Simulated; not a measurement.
A periodic model of amorphous silicon nitride (Si₄₅N₆₀): The frame is taken from the quench, at a set temperature of 300 K (mean kinetic temperature of the stretch 339 K), run with the CHGNet potential and a short-range wall. N atoms were pushed apart under 1.9 Å during the dynamics, to hinder bonds among them. The volume is set by the preparation, not predicted. It is a model cell: composition and starting density were chosen by hand, and all elements were melted together. The stretch lasted under a few ps.

```
CELL_PARAMETERS angstrom
     10.65080     0.00000     0.00000
      0.00000    10.65080     0.00000
      0.00000     0.00000    10.65080
ATOMIC_POSITIONS crystal
  Si 0.79635 0.05604 0.08604
  Si 0.44224 0.97370 0.83546
  Si 0.47754 0.76668 0.42158
  Si 0.94103 0.76532 0.41403
  Si 0.67748 0.52265 0.04434
  Si 0.14757 0.93287 0.44648
  Si 0.42826 0.18283 0.70958
  Si 0.88109 0.23788 0.64775
  Si 0.93502 0.54574 0.99271
  Si 0.95351 0.66279 0.77965
  Si 0.05063 0.92586 0.73020
  Si 0.36149 0.75310 0.73654
  Si 0.25954 0.29945 0.02102
  Si 0.72721 0.71657 0.47427
  Si 0.64066 0.19039 0.88663
  Si 0.95208 0.98998 0.25205
  Si 0.50058 0.24796 0.42724
  Si 0.62540 0.01573 0.33044
  Si 0.19245 0.51900 0.81122
  Si 0.37729 0.93772 0.25535
  Si 0.87301 0.41661 0.23228
  Si 0.14076 0.15942 0.83033
  Si 0.77329 0.43546 0.78082
  Si 0.28643 0.83939 0.01246
  Si 0.09457 0.01860 0.01413
  Si 0.13591 0.67619 0.59064
  Si 0.21532 0.14292 0.35343
  Si 0.45722 0.08823 0.08009
  Si 0.79105 0.76326 0.99506
  Si 0.14734 0.15784 0.60569
  Si 0.59134 0.51580 0.30783
  Si 0.05605 0.75115 0.14333
  Si 0.32960 0.64102 0.20175
  Si 0.91585 0.51287 0.55958
  Si 0.54747 0.40627 0.59529
  Si 0.06048 0.38204 0.45680
  Si 0.10089 0.48024 0.19273
  Si 0.44926 0.41746 0.85258
  Si 0.80559 0.97595 0.58884
  Si 0.36379 0.35647 0.22328
  Si 0.78629 0.90563 0.82244
  Si 0.57337 0.61380 0.69649
  Si 0.50386 0.66643 0.97104
  Si 0.55370 0.88680 0.60813
  Si 0.78918 0.18285 0.38422
  N  0.07538 0.03786 0.34548
  N  0.36963 0.76891 0.30373
  N  0.82761 0.74663 0.84009
  N  0.77502 0.92021 0.99133
  N  0.62705 0.16519 0.38728
  N  0.56927 0.90515 0.43626
  N  0.13392 0.99511 0.60247
  N  0.05611 0.57791 0.88305
  N  0.44926 0.48822 0.70101
  N  0.59814 0.66729 0.37501
  N  0.33165 0.97744 0.09728
  N  0.67061 0.48170 0.66947
  N  0.51605 0.00645 0.20917
  N  0.21923 0.38032 0.15580
  N  0.68255 0.94679 0.69550
  N  0.77401 0.01983 0.25796
  N  0.53710 0.04946 0.93820
  N  0.96167 0.04746 0.10150
  N  0.49867 0.71322 0.81462
  N  0.10216 0.77520 0.45947
  N  0.89198 0.53366 0.71372
  N  0.82867 0.85054 0.48417
  N  0.32108 0.87285 0.85291
  N  0.65384 0.68891 0.04079
  N  0.08203 0.52287 0.54382
  N  0.14676 0.19668 0.98799
  N  0.55791 0.40781 0.42570
  N  0.41978 0.79020 0.58711
  N  0.78866 0.49363 0.93684
  N  0.86302 0.62446 0.45438
  N  0.96856 0.82602 0.26204
  N  0.16863 0.62851 0.17861
  N  0.64636 0.72881 0.61252
  N  0.04964 0.76283 0.70079
  N  0.46039 0.01575 0.68688
  N  0.71771 0.48123 0.19930
  N  0.25023 0.64162 0.71482
  N  0.72525 0.18251 0.01908
  N  0.40484 0.24953 0.09426
  N  0.36819 0.70694 0.05297
  N  0.90266 0.35549 0.52919
  N  0.10314 0.01043 0.86336
  N  0.01463 0.45555 0.32208
  N  0.36232 0.24196 0.33838
  N  0.91861 0.68932 0.06845
  N  0.03293 0.21081 0.70821
  N  0.28343 0.99637 0.37446
  N  0.26446 0.18965 0.72473
  N  0.13050 0.85760 0.05259
  N  0.50493 0.26749 0.83083
  N  0.97819 0.44083 0.10114
  N  0.43049 0.50882 0.23938
  N  0.15020 0.24496 0.46514
  N  0.82860 0.12822 0.53326
  N  0.48591 0.25288 0.58668
  N  0.53157 0.49390 0.96873
  N  0.86433 0.26382 0.27419
  N  0.77581 0.26325 0.78162
  N  0.90281 0.97572 0.72537
  N  0.28688 0.42321 0.90098
```

The numbers are results of PBE, scalar-relativistic without spin-orbit coupling (plane waves to 420 eV, PAW), not measurements. Sampling: the zone centre alone; Fermi-Dirac width 0.02 eV; no spin polarisation.

Problem. What static pressure (without the ions' kinetic part) does the frame have on this sampling and cutoff?

Solution. 0.13 GPa

Problem. Which atoms bear the largest forces, and how large is the r.m.s. force component?

Solution. N87 (4.09 eV/Å along [-0.09, -0.55, -0.83]), Si25 (3.17 eV/Å along [-0.20, 0.17, 0.96]), Si21 (2.93 eV/Å along [0.24, -0.97, -0.07]), Si4 (2.89 eV/Å along [0.88, -0.10, -0.47]), Si29 (2.58 eV/Å along [0.04, -0.54, 0.84]), N100 (2.55 eV/Å along [0.33, 0.59, -0.73]), N46 (2.49 eV/Å along [-0.76, 0.41, -0.50]), Si22 (2.46 eV/Å along [-0.25, 0.91, -0.34]). The r.m.s. component is 0.91 eV/Å.
